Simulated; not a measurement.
Base system: a 16-atom supercell of FePt (space group P4/mmm, No. 123; a = 2.730 Å, c = 3.764 Å; ferromagnetic) at its relaxed geometry.

The values are results of PBE (PAW; 420 eV plane waves; no spin-orbit coupling), not measurements.

Before the change:

The pressure is 0.1 GPa and the mean distance from the defect site to its nearest host atoms is 2.70 Å.

Modification: one Pt atom is replaced by As, atoms relaxed at fixed cell, starting from a slightly rattled geometry.

Tabulated Pauling electronegativity and covalent radius: Pt 2.28, 1.36 Å; As 2.18, 1.19 Å.

Question: Estimate the effect on the largest displacement of a host atom from its site in the perfect cell.

Answer: The largest displacement of a host atom from its site in the perfect cell comes out as 0.03 Å.

Question: Estimate the effect on the pressure.

Answer: The pressure drops by 0.2 GPa, from 0.1 GPa to -0.1 GPa.

Question: What happens to the mean distance from the defect site to its nearest host atoms?

Answer: The mean distance from the defect site to its nearest host atoms rises by 0.02 Å (2.70 Å → 2.72 Å).

The magnetic state is the one reached from the starting moments; the real material's order can differ, and small cells can't hold many antiferromagnetic ones. The cell is small, so the values are those of an ordered compound at a high defect concentration; dilute-limit values will differ. The defect cell is spin-polarised and ends with 25.6 μB, a fractional moment that hangs on the mesh and smearing.
